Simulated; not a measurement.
This input is the reference run, K2S in the anti-fluorite structure (space group Fm-3m, No. 225), computed with PBE (PAW; 420 eV plane waves; no spin-orbit coupling):

Input:
```yaml
crystal:
  lattice:
    - [0, 3.7309782367, 3.7309782367]
    - [3.7309782367, 0, 3.7309782367]
    - [3.7309782367, 3.7309782367, 0]
  atoms:
    - { symbol: K, position: [0.25, 0.25, 0.25] }
    - { symbol: K, position: [0.75, 0.75, 0.75] }
    - { symbol: S, position: [0, 0, 0] }
basis: { ecutwfc: 420, ecutrho_ratio: 4, xc_grid: 2, fft_grid_basis: typed }
kpoints: { mp_grid: { grid: [8, 8, 8] } }
hamiltonian:
  xc: pbe
  dispersion: none
  pseudopotentials: { kind: paw }
scf: { occupations: { method: fermi_dirac, width: 0.05 }, convergence: { dr2_threshold: 0.0000000003 } }
output: { forces: true, stress: true }
checkpoint: { write: state.ck, write_every: 1000 }
```

Question: Write the input for this change: biaxial strain +0.42 %, plane normal [111], relaxed out of plane (Cartesian); in-plane vectors clamped, the third vector and the atoms free.

Answer: 
Input:
```yaml
crystal:
  lattice:
    - [5.2985609034, 0, 0]
    - [2.6492804517, 4.5886883458, 0]
    - [2.6492804517, -1.5295627819, 4.2991154372]
  atoms:
    - { symbol: K, position: [0.5, 0.25, 0.75] }
    - { symbol: K, position: [0.5, 0.75, 0.25] }
    - { symbol: S, position: [0, 0, 0] }
basis: { ecutwfc: 420, ecutrho_ratio: 4, xc_grid: 2, fft_grid_basis: typed }
kpoints: { mp_grid: { grid: [8, 8, 8] } }
hamiltonian:
  xc: pbe
  dispersion: none
  pseudopotentials: { kind: paw }
scf: { occupations: { method: fermi_dirac, width: 0.05 } }
relax: { f_tol: 0.005, max_steps: 50, cell: { stress_tol: 0.01, fix: [a, b, gamma] } }
output: { forces: true, stress: true }
checkpoint: { write: state.ck, write_every: 1000 }
```
This is the input that was run; other choices of cell and start would serve too.

No phonon test of stability was made.
